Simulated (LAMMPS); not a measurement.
Twist boundaries about [110] in Al (fcc) at 0 K, each the lowest of many starting structures.

All values are model results, not measurements: classical force field (static), pair style eam/alloy, file NiAlH_jea.eam.alloy (LAMMPS).

```tsv
rotation (°)	energy	Σ	excess volume	plane
38.9	0.250 J/m²	9	0.60 Å	(110)
70.5	0.194 J/m²	3	0.57 Å	(110)
109	0.194 J/m²	3	0.57 Å	(110)
```

Caution: the potential EAM-type NiAlH_jea.eam.alloy is made for Ni, Ni3Al and hydrogen in them.

Caution (row 38.9): the lowest energy was reached by under three starts, so a lower structure may have been missed.
